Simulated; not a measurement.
The reference is KNbO₃ (space group P4mm, No. 99; a = 3.975 Å, c = 4.110 Å).

Computed with r2SCAN (PAW, no SOC), earlier PAW set.

One change was made to it. Results:

```csv
quantity,base,after
width of the top valence band,1.44 eV,1.38 eV
gap character,"indirect, A → Γ","indirect, A → Γ"
lattice parameter a,3.975 Å,3.965 Å
```

Task: Which change produced these results?
A) pressure 2.1 GPa
B) pressure 9 GPa
C) pressure 30 GPa

Result: A, pressure 2.1 GPa. For comparison, the lattice parameter a in the other runs: pressure 30 GPa gives 3.837 Å; pressure 9 GPa gives 3.931 Å.

Load acts through the strain it causes; cell and atoms are relaxed under it. No phonon test of stability was made. No other phases were tried under pressure. This is not the structure that KNbO3 has at room temperature and ambient pressure.
